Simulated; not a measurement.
**Surface energy of the (111) face (lowest termination tried) of fluorite HgF2 at several levels of theory**

No measured value is used here.

Problem. Put these levels in order of the surface energy of the (111) face (lowest termination tried) that they give for fluorite HgF2, smallest first: PBE, PBEsol, r²SCAN.

Solution. PBE (0.23 J/m²), PBEsol (0.30 J/m²), r²SCAN (0.38 J/m²)

Density-functional levels without +SOC have no spin–orbit coupling. Computed faces are unreconstructed. Each level is taken at its own relaxed cell. The program's density-functional and Hartree–Fock values are scalar-relativistic unless marked +SOC, with PAW data made under PBE.
